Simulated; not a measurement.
# WC: response to strain

Base system: WC (space group P-6m2, No. 187; a = 2.9127 Å, c = 2.8354 Å; relaxed with 0.1 eV smearing). Axes: x lies along a and z along c of the hexagonal cell.

Strains are applied to the cell and any free atomic positions relax; under biaxial strain the out-of-plane vector relaxes too.

Computed with DFT with r2SCAN, PAW potentials and a 500 eV plane-wave cutoff, without spin-orbit coupling.

Notes on the quantities. pressure: mean of the normal stresses, compression positive.

```json
[
 {"variant": "base", "out-of-plane strain": "–", "pressure": "0.0 GPa", "shortest interatomic distance": "2.199 Å"},
 {"variant": "biaxial strain −3.00 %, plane normal [001], relaxed out of plane", "out-of-plane strain": "+1.13 %", "pressure": "20.8 GPa", "shortest interatomic distance": "2.172 Å"},
 {"variant": "biaxial strain −2.50 %, plane normal [001], relaxed out of plane", "out-of-plane strain": "+0.93 %", "pressure": "[?]", "shortest interatomic distance": "2.176 Å"},
 {"variant": "biaxial strain −2.00 %, plane normal [001], relaxed out of plane", "out-of-plane strain": "+0.73 %", "pressure": "13.3 GPa", "shortest interatomic distance": "[?]"},
 {"variant": "biaxial strain −1.50 %, plane normal [001], relaxed out of plane", "out-of-plane strain": "+0.54 %", "pressure": "9.8 GPa", "shortest interatomic distance": "2.185 Å"},
 {"variant": "biaxial strain −1.00 %, plane normal [001], relaxed out of plane", "out-of-plane strain": "+0.36 %", "pressure": "6.4 GPa", "shortest interatomic distance": "2.190 Å"},
 {"variant": "biaxial strain −0.50 %, plane normal [001], relaxed out of plane", "out-of-plane strain": "+0.18 %", "pressure": "3.1 GPa", "shortest interatomic distance": "2.195 Å"}
]
```

**Question.** Complete the table.

**Answer.** 
- biaxial strain −2.50 %, plane normal [001], relaxed out of plane, pressure: 17.0 GPa
- biaxial strain −2.00 %, plane normal [001], relaxed out of plane, shortest interatomic distance: 2.181 Å

No phonon test of stability was made. The final runs are not spin-polarised.
